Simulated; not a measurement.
A periodic model of amorphous W30N20:

```
CELL_PARAMETERS angstrom
      8.72037     0.03866     0.01393
      0.03866     8.63721    -0.26391
      0.01393    -0.26391     8.33462
ATOMIC_POSITIONS crystal
  W  0.81239 0.93603 0.29425
  W  0.97378 0.55316 0.78053
  W  0.58859 0.49220 0.03933
  W  0.24138 0.64218 0.99626
  W  0.67821 0.55129 0.64851
  W  0.73666 0.23112 0.23784
  W  0.47700 0.34895 0.44708
  W  0.14350 0.23324 0.75817
  W  0.91481 0.06056 0.61220
  W  0.41369 0.39627 0.80497
  W  0.56978 0.02525 0.89682
  W  0.90597 0.02451 0.96709
  W  0.68422 0.86513 0.60338
  W  0.43321 0.72074 0.43333
  W  0.44138 0.08350 0.23738
  W  0.29602 0.39014 0.19364
  W  0.25832 0.98263 0.96034
  W  0.95848 0.71198 0.50285
  W  0.92999 0.36627 0.48957
  W  0.43628 0.75456 0.78668
  W  0.73655 0.59669 0.33201
  W  0.17460 0.16645 0.40258
  W  0.97490 0.42148 0.13969
  W  0.79927 0.29146 0.81773
  W  0.19970 0.88621 0.61247
  W  0.18360 0.85583 0.26659
  W  0.53076 0.79999 0.11126
  W  0.44475 0.09920 0.60650
  W  0.91523 0.70703 0.08236
  W  0.21093 0.50395 0.55135
  N  0.06671 0.99669 0.78457
  N  0.18955 0.46933 0.80731
  N  0.09392 0.84804 0.04041
  N  0.52131 0.31290 0.19429
  N  0.40567 0.60658 0.17982
  N  0.62890 0.81192 0.35351
  N  0.43933 0.55105 0.62116
  N  0.92627 0.13505 0.38432
  N  0.83237 0.72400 0.71572
  N  0.19093 0.69876 0.43335
  N  0.70362 0.39407 0.45079
  N  0.72621 0.17251 0.00636
  N  0.67459 0.10607 0.67574
  N  0.24142 0.15990 0.14524
  N  0.74373 0.87695 0.04301
  N  0.11284 0.39460 0.34231
  N  0.81237 0.51341 0.96074
  N  0.34746 0.95975 0.42682
  N  0.99660 0.25405 0.95687
  N  0.37624 0.16411 0.83959
```

Method: PBE, scalar-relativistic without spin-orbit coupling (plane waves to 420 eV, PAW). Neutral PBE cell, which sets pressure and energy (the geometry was relaxed on one k-point): sampling: a 2×2×2 Γ-centred mesh; Fermi-Dirac width 0.1 eV; no spin polarisation. The usual formal charges leave 120 electrons over, so the level spacing at the Fermi energy parts defect or band states and needn't be the band gap.

A CHGNet melt-quench gave the starting glass, which DFT then relaxed. N atoms were pushed apart under 1.9 Å during the dynamics, to hinder bonds among them. The hot cell started wider than the set density and was brought back towards it in steps. It is the lowest in DFT energy of 2 quenches. It is a model cell: composition and starting density were chosen by hand, and all elements were melted together. No dispersion term was used. Its density started from a set value of 17.31 and ended at 15.34 g/cm³. The quench (nominally 300 K/ps over its main leg) was far faster than any real one, so the model tends to hold more defects than a real film. A cell of this size samples the disorder only roughly. Volume and shape were free in the relaxation.

Question: Give the pressure, the energy against reference phases and the spacing of the highest filled and lowest empty levels.

Answer: 
| Item | Value |
|---|---|
| Pressure on a 2×2×2 Γ-centred mesh | 0.27 GPa |
| Largest force and stress component on that mesh (the relaxation ran on one k-point at (1/4, 1/4, 1/4)) | 0.47 eV/Å and 0.5 GPa |
| Energy relative to W2N3 (Cm) + bcc W (lowest mix at this level among the phases computed, not always the ambient ones) | 0.372 eV/atom |
| Level spacing at the Fermi energy on a 2×2×2 Γ-centred mesh (PBE) | within the smearing (under twice its width) |

Bonds are counted up to W-W 3.04 Å, W-N 2.50 Å, N-N 1.70 Å. Two cations that share two anions don't count as bonded, nor two that share one unless they lie closer than W-W 2.95 Å.
